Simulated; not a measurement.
Chalcopyrite LiInTe2, treated with revPBE (PAW).

The input as run:

Input:
```yaml
crystal:
  lattice:
    - [-3.3297804205, 3.3297804205, 6.5132199036]
    - [3.3297804205, -3.3297804205, 6.5132199036]
    - [3.3297804205, 3.3297804205, -6.5132199036]
  atoms:
    - { symbol: Li, position: [0.0, 0.0, 0.0] }
    - { symbol: Li, position: [0.75, 0.25, 0.5] }
    - { symbol: In, position: [0.5, 0.5, 0.0] }
    - { symbol: In, position: [0.25, 0.75, 0.5] }
    - { symbol: Te, position: [0.875, 0.8790138575, 0.5040138575] }
    - { symbol: Te, position: [0.1209861425, 0.625, -0.0040138575] }
    - { symbol: Te, position: [0.375, 0.3709861425, 0.4959861425] }
    - { symbol: Te, position: [0.6290138575, 0.125, 1.0040138575] }
basis:
  ecutwfc: 520
  ecutrho_ratio: 4
  xc_grid: 2
kpoints:
  mp_grid: { grid: [8, 8, 8] }
hamiltonian:
  xc: revpbe
  dispersion: none
  pseudopotentials: { kind: paw }
scf:
  occupations: { method: fermi_dirac, width: 0.01 }
output:
  forces: true
  stress: true
  eigenvalues: true
relax:
  f_tol: 0.004
  escape_saddle: false
  max_steps: 80
  cell: { stress_tol: 0.02, fix: [volume] }
```

From the output:

```
Relaxation: its limit of steps is 80 (relax.max_steps)
Crystal: 8 atoms, lattice volume = 288.860 Å³
Basis set: ecut = 520 eV, 7777 PW (Γ), exchange–correlation on 120×120×120 points (8 copies of the dense FFT grid, shifted against one another)
Bands: 58, of which v1, the nominal top of the filled ones, is band 48 counted from 1 (47 counted from 0)
Symmetry: 8 space group operations
Space group: I-42d (ITA 122), of the structure as read, at distance tolerance 6.6e-5 Å
k-points: 59 of 512 (time reversal used)
Functional: x = revpbe(κ = 1.245, μ = 0.2195149727645171), c = pbe(β = 0.06672455060314922)
SCF iter   1: F=—  HF=-39568.575147 eV  |F-HF|=—  |Δ(HF+E_count)|=         —  Δρ=1.59e-3  dr2=5.96e-3
SCF iter   2: F=—  HF=-39568.570980 eV  |F-HF|=—  |Δ(HF+E_count)|=   4.17e-3  Δρ=5.87e-4  dr2=9.90e-4
  ...
SCF 1 converged in 7 iterations: F = -39568.572133 eV  dr2 = 1.89e-8
Crystal: 8 atoms, lattice volume = 288.860 Å³
Initial density: handed on by an earlier stage of this run
SCF 2 converged in 5 iterations: F = -39568.570924 eV  dr2 = 1.45e-7
  ...
SCF 3 converged in 9 iterations: F = -39568.574523 eV  dr2 = 3.56e-12
Crystal: 8 atoms, lattice volume = 288.860 Å³
SCF 4 converged in 5 iterations: F = -39568.574563 eV  dr2 = 2.09e-10
Crystal: 8 atoms, lattice volume = 288.860 Å³
SCF 5 converged in 7 iterations: F = -39568.574579 eV  dr2 = 2.30e-12
Crystal: 8 atoms, lattice volume = 288.860 Å³
SCF iter   3: F=—  HF=-39568.574578 eV  |F-HF|=—  |Δ(HF+E_count)|=   3.96e-6  Δρ=1.83e-6  dr2=2.52e-10
SCF iter   4: F=-39568.574579 eV  HF=-39568.574579 eV  |F-HF|=1.16e-10  |Δ(HF+E_count)|=   1.14e-6  Δρ=3.67e-8  dr2=4.23e-12
SCF 6 converged in 4 iterations: F = -39568.574579 eV  dr2 = 4.23e-12
SCF converged after 4 iterations
Free energy (F): -39568.574579 eV
Internal energy: -39568.574579 eV  (E = F + TS)
E sigma→0 (E₀):  -39568.574579 eV
Fermi energy:    4.878451 eV
--- Forces (eV/Å), atoms counted from 1 ---
  atom   1  Li     0.00000000     0.00000000    -0.00000000
  atom   2  Li     0.00000000     0.00000000    -0.00000000
  atom   3  In     0.00000000    -0.00000000    -0.00000000
  atom   4  In     0.00000000    -0.00000000     0.00000000
  atom   5  Te     0.00014245     0.00000000     0.00000000
  atom   6  Te    -0.00000000    -0.00014245     0.00000000
  atom   7  Te    -0.00014245     0.00000000     0.00000000
  atom   8  Te    -0.00000000     0.00014245    -0.00000000
--- Stress (GPa, compression-positive) ---
       -0.387554      -0.000000      -0.000000
       -0.000000      -0.387554       0.000000
       -0.000000       0.000000      -0.388024
  P = ⅓ Tr σ = -0.3877 GPa (-3.877 kbar)
```

The cell is one volume of an energy–volume scan, off the minimum.

The PAW data were made under PBE.

Note: the cell is over a tenth larger than the published one (another phase or state, or a fault of the published cell, is possible).

Computing time: roughly 7 core-minutes.
